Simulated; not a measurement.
# Tetragonal perovskite PbTiO3

These are PBE0 (PAW) values and carry that method's errors.

Run with plane-wave cutoff 460 eV, 6×6×6 k mesh, Fermi–Dirac smearing 0.01 eV, no spin polarisation, scalar-relativistic PAW data made under PBE.

Cell: relaxed at this level.

- lattice constant a = 3.809 Å
- lattice parameter c = 4.665 Å
- band gap = 3.92 eV (on the SCF k mesh)
- smallest direct gap on the k points sampled = 4.66 eV
- direct gap at Γ = 5.71 eV

Measured, for comparison: lattice constant a 3.88 Å, lattice parameter c 4.155 Å (0 K, extrapolated to 0 K; as tabulated in Zhang et al. (2017), arXiv:1702.04817). Computed (rounded) less measured: lattice constant a -1.8 %, lattice parameter c +12.3 %.

Spin–orbit coupling is not included; with these elements it can move the gap by several tenths of an eV or more.

Static lattice: no zero-point or thermal effects.

The result took around 90 core-minutes (rough).
